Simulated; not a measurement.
Consider Li in the bcc (W type) structure (space group Im-3m, No. 229; a = 3.435 Å).

(Cell as relaxed with PBE.)

Levels (PAW): PBE (420 eV, no spin-orbit coupling); r2SCAN (500 eV, no SOC).

Each level relaxes its own structure.

```
base                      PBE    r2SCAN
-------------------  --------  --------
volume per atom      20.27 Å³  21.03 Å³
lattice parameter a   3.435 Å   3.477 Å
band gap                 zero      zero
```

Now apply this change: a fraction x = 0.333 of the Li sites is given to Rb, ordered in a cell of 3 atoms (starting symmetry I4/mmm) and fully relaxed.

| quantity | PBE | r2SCAN |
|---|---|---|
| mixing energy (to 0.01 eV only: unlike meshes or grids) | +0.15 eV/atom | … |
| volume per atom | 39.81 Å³ | … |

Problem. Given the PBE results, estimate those of r2SCAN.

Solution. 
- mixing energy (to 0.01 eV only: unlike meshes or grids), r2SCAN: +0.14 eV/atom
- volume per atom, r2SCAN: 40.98 Å³

PBE's volume per atom lies 1.17 Å³ below r2SCAN's (2.9 %). Neither level is exact; r2SCAN is the comparison here, not a measurement.

These are small ordered cells, not random alloys; other orderings at the same x differ. Whether these cells are dynamically stable was not tested. The final runs are not spin-polarised. An odd electron count without spin: RbLi2.
